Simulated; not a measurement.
The parent structure is Li2Se in the anti-fluorite structure (space group Fm-3m, No. 225).

```xyz
3
Lattice="0.0000 3.0031 3.0031 3.0031 0.0000 3.0031 3.0031 3.0031 0.0000" Properties=species:S:1:pos:R:3 pbc="T T T"
Li     1.5016     1.5016     1.5016
Li     4.5047     4.5047     4.5047
Se     0.0000     0.0000     0.0000
```

Cartesian axes are those of the cell as printed.

Computed with PBE (PAW; 420 eV plane waves; without spin-orbit coupling).

For the base:

```
Quantity                        Result
-----------------------------  -------
Band gap                       2.98 eV
Smallest direct gap            3.38 eV
Shortest interatomic distance  2.601 Å
```

Modification: biaxial strain −0.42 %, plane normal [111], relaxed out of plane (Cartesian); in-plane vectors clamped, the third vector and the atoms free.

Q: What does the calculation give for the band gap after the change?

A: The band gap decreases by 0.01 eV (2.98 eV → 2.97 eV).

Q: What happens to the smallest direct gap?

A: The smallest direct gap rises by 0.02 eV (3.38 eV → 3.40 eV).

Q: Predict the new shortest interatomic distance.

A: The shortest interatomic distance decreases by 0.008 Å, from 2.601 Å to 2.593 Å.

No phonon test of stability was made.
